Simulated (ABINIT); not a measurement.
## What a tighter setting buys: ecut, Ag₂O (Pn-3m, 6 atoms in the cell)

```
Ag2O
1.0
    4.75399     0.00000     0.00000
    0.00000     4.75399     0.00000
    0.00000     0.00000     4.75399
Ag O
4 2
Direct
  0.25000   0.25000   0.75000
  0.25000   0.75000   0.25000
  0.75000   0.75000   0.75000
  0.75000   0.25000   0.25000
  0.00000   0.00000   0.00000
  0.50000   0.50000   0.50000
```

Level of theory: PBE, PAW (JTH v2.0 PBE PAW) (plane waves; ABINIT).

Base settings: pseudos = [Ag.GGA_PBE-JTH.xml, O.GGA_PBE-JTH.xml]; ecut = 48 Ry; pawecutdg = 96 Ry; pawxcdev = 0; ixc = 11; occopt = 6; tsmear = 0.05 eV; ngkpt = 5 5 5; nshiftk = 1; shiftk = 0 0 0.

Misses are taken against the tightest run, 82 Ry (pawecutdg: 96 Ry → 164 Ry), which need not be fully converged itself. The energy is the free energy per atom.

The count of work is k-points × plane waves × bands × iterations; it is no time, and leaves out set-up, grids and terms that scale otherwise. Core times come from one kind of shared machine and are given to one figure; runs under 30 s give none.

The starting cell comes from a database of computed structures (which also holds hypothetical and non-ambient phases and stackings), without a prior relaxation at this level. The run gives no clean gap (levels at the Fermi energy touch, overlap or are partly filled at this smearing), which alone does not show that the compound is a metal.

The runs (ecut): 18.8 Ry (pawecutdg: 96 Ry → 37.6 Ry) | 24 Ry (pawecutdg: 96 Ry → 48 Ry) | 28 Ry (pawecutdg: 96 Ry → 56 Ry) | 32 Ry (pawecutdg: 96 Ry → 64 Ry) | 38 Ry (pawecutdg: 96 Ry → 76 Ry) | 42 Ry (pawecutdg: 96 Ry → 84 Ry) | 48 Ry | 54 Ry (pawecutdg: 96 Ry → 108 Ry) | 62 Ry (pawecutdg: 96 Ry → 124 Ry) | 70 Ry (pawecutdg: 96 Ry → 140 Ry) | 82 Ry (pawecutdg: 96 Ry → 164 Ry).

### Question
Which is the coarsest setting among those run that, with all tighter ones, holds the energy within 10 meV/atom of the reference, and what does it save?

### Answer
54 Ry (pawecutdg: 96 Ry → 108 Ry), off by 8.7 meV/atom; its saving against the reference is no more than about a factor of 2 in the count of work.

### Question
Which is the coarsest setting among those run that, with all tighter ones, holds the energy within 5 meV/atom of the reference, and what does it save?

### Answer
62 Ry (pawecutdg: 96 Ry → 124 Ry), off by 4.5 meV/atom; its saving against the reference is no more than about a factor of 2 in the count of work.

### Question
For at most 0.3 times the reference's count of work, which run misses the energy least?

### Answer
32 Ry (pawecutdg: 96 Ry → 64 Ry), with a miss of 51 meV/atom at a count of 0.25.

### Question
What does the step from 28 Ry (pawecutdg: 96 Ry → 56 Ry) to 70 Ry (pawecutdg: 96 Ry → 140 Ry) buy?

### Answer
It takes the miss in the energy from 150 to 1.3 meV/atom, for 3.9 times the count of work and roughly 3 times the time.

| ecut | energy less reference (meV/atom) | pressure less reference (GPa) | count of work / reference | core time / reference (rough) |
|---|---|---|---|---|
| 18.8 Ry (pawecutdg: 96 Ry → 37.6 Ry) | 2044.20 | -69.84 | 0.11 | 0.3 |
| 24 Ry (pawecutdg: 96 Ry → 48 Ry) | 456.66 | -17.41 | 0.15 | 0.3 |
| 28 Ry (pawecutdg: 96 Ry → 56 Ry) | 151.84 | -6.97 | 0.20 | 0.3 |
| 32 Ry (pawecutdg: 96 Ry → 64 Ry) | 50.66 | -2.54 | 0.25 | 0.4 |
| 38 Ry (pawecutdg: 96 Ry → 76 Ry) | 18.52 | -0.20 | 0.34 | 0.5 |
| 42 Ry (pawecutdg: 96 Ry → 84 Ry) | 16.40 | -0.06 | 0.37 | 0.6 |
| 48 Ry | 12.81 | -0.20 | 0.45 | 0.6 |
| 54 Ry (pawecutdg: 96 Ry → 108 Ry) | 8.70 | -0.19 | 0.57 | 0.6 |
| 62 Ry (pawecutdg: 96 Ry → 124 Ry) | 4.45 | -0.18 | 0.66 | 0.4 |
| 70 Ry (pawecutdg: 96 Ry → 140 Ry) | 1.29 | -0.12 | 0.79 | 0.7 |
| 82 Ry (pawecutdg: 96 Ry → 164 Ry) | 0.00 | 0.00 | 1.0 | 1 |
